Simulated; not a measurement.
Consider this model of amorphous Hf$_{10}$Si$_{10}$O$_{31}$N$_{6}$.

```yaml
crystal:
  lattice:
    - [9.10553, -0.04662, 0.45899]
    - [-0.04662, 9.72326, 0.15644]
    - [0.45899, 0.15644, 9.46153]
  atoms:
    - { symbol: Hf, position: [0.03750, 0.09525, 0.82278] }
    - { symbol: Hf, position: [0.47149, 0.15333, 0.82104] }
    - { symbol: Hf, position: [0.53761, 0.02261, 0.46775] }
    - { symbol: Hf, position: [0.60922, 0.59782, 0.18165] }
    - { symbol: Hf, position: [0.80673, 0.18866, 0.56250] }
    - { symbol: Hf, position: [0.83291, 0.82188, 0.98334] }
    - { symbol: Hf, position: [0.14654, 0.88503, 0.14310] }
    - { symbol: Hf, position: [0.28398, 0.40717, 0.70240] }
    - { symbol: Hf, position: [0.18610, 0.73004, 0.79867] }
    - { symbol: Hf, position: [0.93522, 0.46210, 0.81640] }
    - { symbol: Si, position: [0.13306, 0.99480, 0.52441] }
    - { symbol: Si, position: [0.45602, 0.83527, 0.99514] }
    - { symbol: Si, position: [0.11937, 0.27926, 0.18200] }
    - { symbol: Si, position: [0.91008, 0.02336, 0.28623] }
    - { symbol: Si, position: [0.63949, 0.47239, 0.75632] }
    - { symbol: Si, position: [0.31702, 0.23534, 0.41104] }
    - { symbol: Si, position: [0.03384, 0.40817, 0.44631] }
    - { symbol: Si, position: [0.49942, 0.66925, 0.54578] }
    - { symbol: Si, position: [0.45172, 0.28182, 0.12292] }
    - { symbol: Si, position: [0.99725, 0.56619, 0.20176] }
    - { symbol: O, position: [0.95699, 0.69289, 0.85575] }
    - { symbol: O, position: [0.34962, 0.72564, 0.92316] }
    - { symbol: O, position: [0.52832, 0.62699, 0.37877] }
    - { symbol: O, position: [0.01892, 0.13505, 0.17551] }
    - { symbol: O, position: [0.48579, 0.44497, 0.13192] }
    - { symbol: O, position: [0.27653, 0.25326, 0.08687] }
    - { symbol: O, position: [0.48163, 0.39021, 0.78949] }
    - { symbol: O, position: [0.06686, 0.42841, 0.61226] }
    - { symbol: O, position: [0.02985, 0.56186, 0.36821] }
    - { symbol: O, position: [0.10097, 0.69105, 0.12919] }
    - { symbol: O, position: [0.55461, 0.20722, 0.00262] }
    - { symbol: O, position: [0.05905, 0.94991, 0.36510] }
    - { symbol: O, position: [0.51883, 0.83531, 0.54449] }
    - { symbol: O, position: [0.45972, 0.21330, 0.28552] }
    - { symbol: O, position: [0.82765, 0.59973, 0.17220] }
    - { symbol: O, position: [0.96817, 0.27497, 0.88651] }
    - { symbol: O, position: [0.15290, 0.51888, 0.84003] }
    - { symbol: O, position: [0.77136, 0.36856, 0.69175] }
    - { symbol: O, position: [0.47489, 0.96099, 0.87862] }
    - { symbol: O, position: [0.12391, 0.92313, 0.93660] }
    - { symbol: O, position: [0.89779, 0.90167, 0.16962] }
    - { symbol: O, position: [0.35952, 0.89023, 0.14233] }
    - { symbol: O, position: [0.33833, 0.62104, 0.63335] }
    - { symbol: O, position: [0.37058, 0.34940, 0.51541] }
    - { symbol: O, position: [0.15319, 0.86340, 0.63457] }
    - { symbol: O, position: [0.03547, 0.41753, 0.12859] }
    - { symbol: O, position: [0.87672, 0.33781, 0.42252] }
    - { symbol: O, position: [0.25955, 0.20155, 0.78426] }
    - { symbol: O, position: [0.62345, 0.59731, 0.63917] }
    - { symbol: O, position: [0.72246, 0.51933, 0.89258] }
    - { symbol: O, position: [0.84361, 0.99244, 0.87686] }
    - { symbol: N, position: [0.00385, 0.09997, 0.61022] }
    - { symbol: N, position: [0.30215, 0.06864, 0.47271] }
    - { symbol: N, position: [0.61502, 0.76829, 0.04742] }
    - { symbol: N, position: [0.76181, 0.06459, 0.38933] }
    - { symbol: N, position: [0.59007, 0.12974, 0.63045] }
    - { symbol: N, position: [0.16273, 0.30758, 0.34998] }
```

Methods: PBE, scalar-relativistic without spin-orbit coupling; r2SCAN, scalar-relativistic without spin-orbit coupling; HSE06, scalar-relativistic without spin-orbit coupling. Neutral PBE cell, which sets geometry, pressure and energy: sampling: a 2×2×2 Γ-centred mesh; Fermi-Dirac width 0.02 eV; no spin polarisation. Exact exchange is cut at the faces of this 9 Å cell, which leaves hybrid gaps a finite-size error.

It comes from a melt-quench run on a machine-learned potential (CHGNet), relaxed afterwards by DFT. O and N atoms were pushed apart during the dynamics, to hinder bonds among them. The hot cell started wider than the set density and was brought back towards it in steps. It is the lowest in DFT energy of 2 quenches. It is a model cell: composition and starting density were chosen by hand, and all elements were melted together. No dispersion term was used. Cooling ran many orders faster than in experiment, which tends to leave more defects and strain. One small periodic cell is one sample of the glass; other quenches scatter about these values. Volume and shape were free in the relaxation.

Question: Give the pressure and the spacing of the highest filled and lowest empty levels.

Answer: 
- Pressure on a 2×2×2 Γ-centred mesh: 0.2 kbar
- Largest force and stress component on that mesh (the relaxation ran on the zone centre alone): 0.08 eV/Å and 0.1 GPa
- Gap on a 2×2×2 Γ-centred mesh (PBE): 3.53 eV
- Gap at the zone centre (PBE): 3.53 eV
- Gap at the zone centre (r2SCAN): 3.95 eV
- Gap at the zone centre (HSE06): 4.86 eV
- Distance between the nearest levels spread over more than a fifth of the atoms or a third of the atoms of their main element (six at least) (PBE, zone centre): 3.53 eV

Question: At PBE and the zone centre, how localised are the states just below and above the Fermi level (participation number: the atoms over which a state spreads)?

Answer: The highest filled state is spread over 6.5 atoms' worth, largest on N53, with weights by element (charge in smoothed Voronoi cells) N 0.72, O 0.18, Hf 0.05. The lowest empty state is spread over 30.3 atoms' worth, largest on Hf10, with weights by element (charge in smoothed Voronoi cells) O 0.48, Hf 0.39, N 0.08.

Neighbours within Hf-Hf 3.34 Å, Hf-Si 2.89 Å, Hf-O 2.48 Å, Hf-N 2.40 Å, Si-Si 2.60 Å, Si-O 1.96 Å, Si-N 1.98 Å, O-O 1.58 Å, O-N 1.64 Å, N-N 1.70 Å count as bonded. Two cations that share two anions don't count as bonded, nor two that share one unless they lie closer than Hf-Hf 3.25 Å, Hf-Si 2.81 Å, Si-Si 2.38 Å.

Added carriers, by the program with PBE, scalar-relativistic without spin-orbit coupling on the zone centre alone. Charged cells keep the cell fixed and stand in a uniform background, with no image correction, at a width of 0.01 eV; where the count is odd the moment is locked at 1 μB, unless the neutral cell bore moments. Each starts from the undistorted neutral geometry alone. PBE's self-interaction favours spread-out carriers, so it can miss traps that a hybrid finds.

Question: What happens at PBE when the cell takes an extra electron and the atoms relax?

Answer: Relaxation lowers the charged cell by 0.10 eV. The largest moves are Hf10 0.13 Å, O28 0.11 Å, O38 0.11 Å, O36 0.11 Å. The level that holds the added charge spreads over 9.1 atoms' worth, most on Hf10 (weight 0.31): a partly localised carrier. No bond crosses its cut-off with a change of over 0.15 Å (metal-metal contacts aside). Made neutral again at that geometry, the cell lies +0.29 eV from the neutral start.

Question: What happens at PBE when the cell takes a hole and the atoms relax?

Answer: Relaxation lowers the charged cell by 0.17 eV. The largest moves are O42 0.07 Å, O51 0.07 Å, O45 0.06 Å, Si11 0.06 Å. The level that was emptied spreads over 6.7 atoms' worth, most on N53 (weight 0.26): a partly localised carrier. No bond crosses its cut-off with a change of over 0.15 Å (metal-metal contacts aside). Made neutral again at that geometry, the cell lies +0.22 eV from the neutral start.
